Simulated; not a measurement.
Structure of amorphous Si₂₄O₅₆B₂P₂ (periodic cell): The frame is taken from the quench, at a set temperature of 300 K (mean kinetic temperature of the stretch 335 K), run with the CHGNet potential and a short-range wall. O atoms were pushed apart under 1.9 Å during the dynamics, to hinder bonds among them. The volume is set by the preparation, not predicted. It is a model cell: composition and starting density were chosen by hand, and all elements were melted together. The stretch lasted under a few ps.

```
CELL_PARAMETERS angstrom
     10.77157     0.00000     0.00000
      0.00000    10.77157     0.00000
      0.00000     0.00000    10.77157
ATOMIC_POSITIONS crystal
  Si 0.80134 0.82574 0.06198
  Si 0.62425 0.45569 0.32826
  Si 0.60487 0.07914 0.56070
  Si 0.07774 0.22800 0.08635
  Si 0.81818 0.14072 0.73840
  Si 0.86842 0.11643 0.47170
  Si 0.06058 0.93172 0.07669
  Si 0.55230 0.97525 0.12121
  Si 0.41790 0.90037 0.62718
  Si 0.02819 0.34006 0.35519
  Si 0.20340 0.28222 0.85596
  Si 0.32175 0.82060 0.13274
  Si 0.82950 0.30803 0.94707
  Si 0.92376 0.90927 0.84228
  Si 0.23514 0.54232 0.85799
  Si 0.24831 0.69639 0.60747
  Si 0.46756 0.47089 0.98610
  Si 0.85301 0.55275 0.46998
  Si 0.25630 0.44068 0.46159
  Si 0.97328 0.74152 0.63148
  Si 0.42140 0.89625 0.89720
  Si 0.28152 0.09137 0.77485
  Si 0.60122 0.25403 0.10898
  Si 0.74038 0.58076 0.94681
  O  0.19847 0.27320 0.00965
  O  0.26795 0.64300 0.74690
  O  0.16405 0.41861 0.80532
  O  0.41519 0.24917 0.34543
  O  0.36354 0.78895 0.99273
  O  0.59504 0.54095 0.97899
  O  0.72487 0.23268 0.02616
  O  0.68350 0.08313 0.69295
  O  0.92230 0.88219 0.13958
  O  0.50969 0.53612 0.28950
  O  0.04658 0.89530 0.93056
  O  0.38654 0.49375 0.86537
  O  0.08935 0.07438 0.11846
  O  0.96702 0.47675 0.39772
  O  0.17588 0.86468 0.14122
  O  0.54102 0.96406 0.96933
  O  0.41500 0.92803 0.17832
  O  0.37904 0.50140 0.11256
  O  0.81286 0.49554 0.60825
  O  0.88411 0.05649 0.83798
  O  0.55732 0.11877 0.16586
  O  0.89866 0.69950 0.50002
  O  0.73625 0.55433 0.37621
  O  0.49349 0.18988 0.56616
  O  0.65088 0.35724 0.21682
  O  0.07285 0.31291 0.21374
  O  0.30254 0.98784 0.88852
  O  0.33063 0.69507 0.23677
  O  0.92573 0.86410 0.70116
  O  0.75285 0.60851 0.80089
  O  0.67509 0.88330 0.13663
  O  0.17869 0.60162 0.97989
  O  0.52535 0.95383 0.53162
  O  0.22668 0.56761 0.52695
  O  0.49806 0.32519 0.03013
  O  0.83026 0.45985 0.97301
  O  0.36305 0.77756 0.55738
  O  0.93080 0.23028 0.38514
  O  0.95819 0.24516 0.00403
  O  0.59499 0.37071 0.45689
  O  0.95817 0.62711 0.71975
  O  0.28072 0.47640 0.31546
  O  0.11446 0.77963 0.60390
  O  0.78892 0.67696 0.05455
  O  0.80318 0.86834 0.92090
  O  0.13887 0.15081 0.79165
  O  0.73929 0.83892 0.36133
  O  0.71364 0.10896 0.45912
  O  0.32065 0.02214 0.64245
  O  0.14946 0.33560 0.44327
  O  0.34606 0.22897 0.81147
  O  0.46642 0.84319 0.76036
  O  0.37409 0.38538 0.53913
  O  0.81247 0.28574 0.79742
  O  0.92325 0.97915 0.41747
  O  0.90457 0.13034 0.61318
  B  0.83800 0.57235 0.71303
  B  0.83454 0.89790 0.38036
  P  0.46593 0.29442 0.46791
  P  0.36930 0.55823 0.23885
```

Method: PBE, scalar-relativistic without spin-orbit coupling (plane waves to 420 eV, PAW). Sampling: the zone centre alone; Fermi-Dirac width 0.02 eV; no spin polarisation.

Task: What static pressure (without the ions' kinetic part) does the frame have on this sampling and cutoff?

Result: -0.26 GPa

Task: Predict the force on each atom.

Result: 
```csv
atom,Fx,Fy,Fz
Si1,-1.42,1.46,2.86
Si2,2.97,-1.50,1.21
Si3,0.69,0.83,0.36
Si4,0.63,-1.22,1.76
Si5,-0.27,0.91,-0.63
Si6,0.09,0.50,-2.29
Si7,-1.33,0.15,1.20
Si8,0.41,-1.13,-0.61
Si9,0.00,0.42,-0.80
Si10,-0.80,0.47,-0.09
Si11,0.76,-0.82,-0.07
Si12,-1.83,-0.34,0.11
Si13,0.90,0.41,1.31
Si14,-0.36,2.09,0.89
Si15,0.29,2.54,2.08
Si16,-2.39,-1.56,1.46
Si17,-1.08,-2.20,0.70
Si18,1.25,0.43,-0.20
Si19,-1.19,-0.90,0.25
Si20,0.70,0.71,-2.84
Si21,0.92,-0.52,1.52
Si22,-0.27,0.27,0.45
Si23,0.72,0.44,1.27
Si24,0.05,-1.59,2.04
O25,0.19,0.16,-0.96
O26,-0.42,0.96,-1.26
O27,-0.41,-1.72,-0.67
O28,0.61,0.84,1.56
O29,1.03,-0.39,-0.76
O30,2.03,1.63,-0.10
O31,-0.06,-0.10,-0.45
O32,-0.93,0.19,0.04
O33,0.84,-0.02,-0.85
O34,-3.65,2.83,-0.13
O35,-0.03,0.10,-0.96
O36,-0.10,-0.66,0.62
O37,-0.60,1.62,-0.58
O38,-0.53,-0.36,-0.15
O39,1.86,-1.48,0.55
O40,-1.57,-0.19,-1.38
O41,1.26,0.02,0.80
O42,-0.12,0.34,-1.26
O43,0.10,1.18,0.98
O44,0.71,-0.12,0.38
O45,0.76,0.73,-0.28
O46,0.44,-0.46,0.75
O47,-1.70,-1.47,-1.02
O48,1.12,0.10,-0.13
O49,0.09,-0.16,0.22
O50,-0.24,0.09,-0.20
O51,0.00,1.06,-1.39
O52,0.31,0.60,-0.26
O53,-0.76,0.32,-0.02
O54,-0.07,-0.14,-1.06
O55,0.08,0.36,-0.39
O56,0.29,-0.71,-1.04
O57,0.36,-0.13,1.09
O58,-0.43,1.47,0.03
O59,-0.71,0.56,-1.05
O60,-0.32,-1.17,-0.33
O61,-0.26,0.58,-0.42
O62,-1.41,-1.79,1.33
O63,-1.89,1.13,-1.43
O64,-0.89,0.14,-0.21
O65,-1.38,-2.47,1.60
O66,0.69,1.08,-0.94
O67,2.47,-0.88,-0.66
O68,-0.46,-0.84,-0.44
O69,-0.36,-0.82,-0.99
O70,0.30,0.57,-0.04
O71,0.24,-0.07,0.13
O72,0.49,0.20,-0.50
O73,0.16,-0.76,1.06
O74,0.99,0.22,1.03
O75,-0.54,-0.54,-0.27
O76,-0.19,1.05,0.54
O77,0.55,-0.30,-0.03
O78,-0.01,-1.43,-0.36
O79,-0.94,0.15,-0.21
O80,0.35,0.85,0.73
B81,0.71,-0.46,-0.82
B82,0.17,0.56,0.41
P83,0.41,-1.10,-1.61
P84,1.95,-0.82,-0.15
```
(forces in eV/Å)
